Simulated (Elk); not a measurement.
Elk 10.2.4, DFT, PBE, all-electron FP-LAPW, Elk's shipped species files: rock-salt MgO (Mg4O4), 8 atoms. Basis and mesh were picked for this test and aren't claimed converged.

```yaml
cell: 4.21, 4.21, 4.21 Å; 90, 90, 90°
task: ground state
xctype: 20
swidth: 0.001 Hartree
k mesh (ngridk): 7×7×7
maxscl: 100
mixtype: 3 (default)
mixsdb: 5 (default)
broydpm: [0.4, 0.15] (default)
rgkmax: 7 (default)
empty states an atom (nempty): 4 (default)
epspot (Hartree): 1e-06 (default)
epsengy (Hartree): 0.0001 (default)
k-points after symmetry: 20
largest_matrix_size: 449
valence_states: 64
```

Hardware: AMD EPYC (Zen 5), 96 cores on 1 socket, no SMT, 12 L3 cache groups; 94 cores' worth of CPU time may be used.

Each time is the median wall time of two to five repeats, run one at a time on the otherwise empty machine; start-up is included. Processes are pinned to neighbouring cores unless said otherwise. The times hold for this build (conda-forge: no MPI, OpenMP (GNU), OpenBLAS with its own threads, FFTW). Scratch files lie in a memory file system.

Started as
```bash
OMP_NUM_THREADS=32 OPENBLAS_NUM_THREADS=1 elk
```
(32 threads, 1 BLAS thread, broydpm = [0.4, 0.15] (default)) it takes 3.5 s and 16 self-consistent loops.

Task: Estimate the wall time with broydpm = [0.1, 0.15].

Result: About 5.5 s (3 runs within 9 %): 1.6× as long. The count of self-consistent loops goes from 16 to 26. The energy is unchanged within the scatter of repeated runs.
